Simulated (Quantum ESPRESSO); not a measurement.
**Short convergence ladders for Re (P-3m1, 2 atoms in the cell)**

```
CELL_PARAMETERS angstrom
      1.37310    -2.37828     0.00000
      1.37310     2.37828     0.00000
      0.00000     0.00000     4.43770
ATOMIC_POSITIONS crystal
  Re 0.33333 0.66667 0.26127
  Re 0.66667 0.33333 0.75000
```

Base method: PBE, GBRV 1.5 ultrasoft (PBE) pseudopotentials (plane waves; Quantum ESPRESSO 7.5).

Base settings: ecutwfc = 40 Ry; ecutrho = 320 Ry; occupations = smearing; smearing = gauss; degauss = 0.0073499 Ry; potentials = {Re: re_pbe_v1.2.uspp.F.UPF}; K_POINTS = automatic 8 8 5 0 0 0; conv_thr = 1e-10 Ry; mixing_beta = 0.4.

The count of work is k-points × plane waves × bands × iterations; it is no time. Core times come from one kind of shared machine, to one figure; runs under 30 s give none.

**The k-point mesh**

The second cell is the first with its lattice scaled by 0.98.

Only quantities that move along the ladder and can be compared are tabulated.

```tsv
K_POINTS	free energy less the last step's (meV/atom)	energy of the compressed cell less the first (meV/atom)	pressure (GPa)	largest difference of a force vector from the last step's (eV/Å)	count of work / last
automatic 2 2 2 0 0 0	560.11	103.30	7.35	0.352	0.0060
automatic 4 4 2 0 0 0	68.85	138.10	11.49	0.299	0.010
automatic 5 5 3 0 0 0	-18.74	125.84	9.45	0.264	0.017
automatic 7 7 4 0 0 0	-4.11	138.80	11.47	0.381	0.039
automatic 8 8 5 0 0 0	-0.37	140.79	11.85	0.143	0.055
automatic 9 9 5 0 0 0	4.14	140.79	11.94	0.079	0.063
automatic 24 24 13 0 0 0	0.00	140.76	11.87	0.000	1.0
```

Coarsest K_POINTS that holds the energy of the compressed cell less the first within 1 meV/atom of the last step, with all finer ones: automatic 8 8 5 0 0 0, at 0.055 of the last step's count of work; the step before is off by 2.0 meV/atom.

Coarsest K_POINTS that holds the forces within 0.02 eV/Å: not settled: the last two steps still differ by 0.079 eV/Å, over half the tolerance, so the ladder does not show it.

Coarsest K_POINTS that holds the pressure within 1 GPa of the last step, with all finer ones: automatic 7 7 4 0 0 0, at 0.039 of the last step's count of work; the step before is off by 2.4 GPa.

**The k-point mesh at a smearing width of 0.05 eV**

In this ladder: degauss = 0.0036749 Ry.

Only quantities that move along the ladder and can be compared are tabulated.

| K_POINTS | free energy less the last step's (meV/atom) | pressure (GPa) | largest difference of a force vector from the last step's (eV/Å) | count of work / last |
|---|---|---|---|---|
| automatic 5 5 3 0 0 0 | -18.64 | 9.39 | 0.276 | 0.012 |
| automatic 7 7 4 0 0 0 | -3.66 | 11.50 | 0.452 | 0.027 |
| automatic 10 10 6 0 0 0 | 1.41 | 11.57 | 0.017 | 0.070 |
| automatic 15 15 8 0 0 0 | -0.03 | 11.99 | 0.013 | 0.17 |
| automatic 22 22 12 0 0 0 | -0.25 | 11.81 | 0.012 | 0.55 |
| automatic 27 27 15 0 0 0 | 0.00 | 11.83 | 0.000 | 1.0 |

Coarsest K_POINTS that holds the pressure within 0.5 GPa of the last step, with all finer ones: automatic 7 7 4 0 0 0, at 0.027 of the last step's count of work; the step before is off by 2.4 GPa.

Coarsest K_POINTS that holds the free energy within 2 meV/atom of the last step, with all finer ones: automatic 10 10 6 0 0 0, at 0.070 of the last step's count of work; the step before is off by 3.7 meV/atom.

Coarsest K_POINTS that holds the forces within 0.02 eV/Å: not settled: the last two steps still differ by 0.012 eV/Å, over half the tolerance, so the ladder does not show it.

**The mesh under tetrahedron occupations**

In this ladder: occupations = tetrahedra_opt; smearing = default; degauss = default.

Only quantities that move along the ladder and can be compared are tabulated.

| K_POINTS | free energy less the last step's (meV/atom) | pressure (GPa) | largest difference of a force vector from the last step's (eV/Å) | count of work / last | core time / last (rough) |
|---|---|---|---|---|---|
| automatic 6 6 3 0 0 0 | 15.21 | 12.29 | 0.103 | 0.0097 | – |
| automatic 7 7 4 0 0 0 | 43.28 | 12.57 | 0.553 | 0.016 | – |
| automatic 9 9 5 0 0 0 | 11.23 | 12.19 | 0.071 | 0.028 | – |
| automatic 13 13 7 0 0 0 | 4.80 | 11.93 | 0.030 | 0.072 | 0.07 |
| automatic 21 21 11 0 0 0 | 1.23 | 11.85 | 0.006 | 0.30 | 0.3 |
| automatic 32 32 17 0 0 0 | 0.00 | 11.84 | 0.000 | 1.0 | 1 |

Coarsest K_POINTS that holds the forces within 0.02 eV/Å of the last step, with all finer ones: automatic 21 21 11 0 0 0, at 0.30 of the last step's count of work and about 0.3 of the last step's time; the step before is off by 0.030 eV/Å.

Coarsest K_POINTS that holds the pressure within 0.1 GPa of the last step, with all finer ones: automatic 13 13 7 0 0 0, at 0.072 of the last step's count of work and about 0.07 of the last step's time; the step before is off by 0.35 GPa.

Coarsest K_POINTS that holds the free energy within 2 meV/atom: not settled: the last two steps still differ by 1.2 meV/atom, over half the tolerance, so the ladder does not show it.

On the base run: the starting cell has typed, rounded lattice constants, without a prior relaxation at this level. Its lattice was rescaled by up to half a per cent. One atom was moved a little off its site on purpose. Spin polarisation is off. In the base run, with a pressure of about 12 GPa the cell is away from its equilibrium volume at this level.
